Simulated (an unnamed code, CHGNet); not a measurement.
How the equilibrium lattice constant a of ZnO (model structure, started from the litharge type, P4/nmm, No. 129, 4 atoms in the cell) moves with the method

No measured value is used here.

```json
[
 {"level (code)": "CHGNet 0.3.0", "value (Å)": "4.003"},
 {"level (code)": "CHGNet-r²SCAN", "value (Å)": "3.938"},
 {"level (code)": "LDA (unnamed code)", "value (Å)": "3.910"},
 {"level (code)": "PBE-D3(BJ) (unnamed code)", "value (Å)": "3.974"},
 {"level (code)": "r²SCAN+rVV10 (unnamed code)", "value (Å)": "3.944"}
]
```

CHGNet 0.3.0: the cell has another shape than the first-principles one, perhaps another minimum in the same group. At every level the cell grew by over 20 % in volume from its start, and the litharge layers relaxed to nearly flat ones. Cutoffs differ between the levels. The unnamed code's density-functional and Hartree–Fock values are scalar-relativistic unless marked +SOC, with PAW data made under PBE.

Machine-learned potentials (CHGNet 0.3.0, CHGNet-r²SCAN) are trained on DFT data: a solid inside that data is no test of them.

A model structure was made by putting elements into a prototype or built by hand; it is no filed structure, need not be a known phase, and can be a saddle point held by its symmetry.

The unnamed code is a quantum-chemistry and plane-wave program.
